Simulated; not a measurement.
A computed series for Ti3GeC2: response to strain

Take Ti₃GeC₂ (space group P6_3/mmc, No. 194; a = 3.0649 Å, c = 17.6996 Å; a cell from a computed database, its experimental status unchecked) as the base. Axes: x lies along a and z along c of the hexagonal cell.

Strains are applied to the cell and any free atomic positions relax; under biaxial strain the out-of-plane vector relaxes too.

The values are results of PBEsol, PAW, 420 eV (no spin-orbit coupling), not measurements.

Notes on the quantities. pressure: mean of the normal stresses, compression positive; energy relative to the base: free energy F.

| variant | pressure | energy relative to the base | shortest interatomic distance |
|---|---|---|---|
| base | 0.0 GPa | 0 meV/atom | 2.074 Å |
| biaxial strain +1.14 %, plane normal [001], relaxed out of plane | -3.0 GPa | – | [?] |
| uniaxial strain ε_xx = −0.29 % | 0.6 GPa | +0.1 meV/atom | 2.071 Å |
| uniaxial strain ε_yy = −0.23 % | 0.5 GPa | +0.1 meV/atom | 2.071 Å |
| uniaxial strain ε_zz = −2.62 % | 5.3 GPa | +9.4 meV/atom | [?] |

Q: Fill in the withheld entries from the trend.

A: 
- biaxial strain +1.14 %, plane normal [001], relaxed out of plane, shortest interatomic distance: 2.085 Å
- uniaxial strain ε_zz = −2.62 %, shortest interatomic distance: 2.065 Å

Without a gap, meshes like the base's 14×14×3 leave anisotropic stresses uncertain by several tenths of a GPa, and small strain energies with them. Whether these cells are dynamically stable was not tested. The final runs are not spin-polarised.
